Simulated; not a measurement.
# Response to strain in BAs

Base system: BAs in the zinc blende structure (space group F-43m, No. 216).

```yaml
crystal:
  lattice:
    - [0.00000, 2.40468, 2.40468]
    - [2.40468, 0.00000, 2.40468]
    - [2.40468, 2.40468, 0.00000]
  atoms:
    - { symbol: As, position: [0.75000, 0.75000, 0.75000] }
    - { symbol: B, position: [0.00000, 0.00000, 0.00000] }
```

Cartesian axes are those of the cell as printed.

Strains are applied to the cell and any free atomic positions relax; under biaxial strain the out-of-plane vector relaxes too.

Level of theory: Kohn–Sham DFT with the PBE functional, run with PAW and 420 eV plane waves, no spin-orbit coupling, earlier PAW set.

Candidates:
(a) uniaxial strain ε_xx = +1.28 %
(b) strain tensor (xx, yy, zz, yz, xz, xy) = (+1.33, +0.18, +0.74, −0.59, +0.00, +0.59) %
(c) biaxial strain +2.68 %, plane normal [111], relaxed out of plane

Base values:

```
Item                  Result
-------------------  -------
Smallest direct gap  3.25 eV
```

Problem. Order them by smallest direct gap, highest first.

Solution. (a) uniaxial strain ε_xx = +1.28 % (3.17 eV), (b) strain tensor (xx, yy, zz, yz, xz, xy) = (+1.33, +0.18, +0.74, −0.59, +0.00, +0.59) % (2.99 eV), (c) biaxial strain +2.68 %, plane normal [111], relaxed out of plane (2.93 eV)

Whether these cells are dynamically stable was not tested.
